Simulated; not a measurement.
Data:

```
TiPd
1.0
    4.51385    -0.00906    -0.00838
   -0.00552     2.74130     0.00815
   -0.00893     0.01424     4.81600
Ti Pd
2 2
Cartesian
  1.12086   0.02531   3.36437
  3.38406  -0.02014   1.44325
  1.12532   1.36832   0.89770
  3.37408   1.37816   3.91807
```

No spin polarisation.

Computed with plane-wave PAW DFT at the PBEsol level (unnamed code 420 eV), no spin-orbit coupling. Γ-centred 13×21×12 mesh, Fermi–Dirac width 0.1 eV.

**Question.** What is the computed stress (xx, yy, zz, yz, xz, xy; compression positive)?

**Answer.** (2.3, 2.9, 2.0, 0.1, 0.2, 0.2) GPa.

**Question.** Estimate the band gap.

**Answer.** Zero.

The cells carry an imposed strain or load. Whether these cells are dynamically stable was not tested. The final runs are not spin-polarised. The cell was made from TiPd (space group Pmma, No. 51; a cell from a computed database, its experimental status unchecked) by this change: strain tensor (xx, yy, zz, yz, xz, xy) = (−0.39, −0.75, −0.22, +0.30, −0.19, −0.20) %.
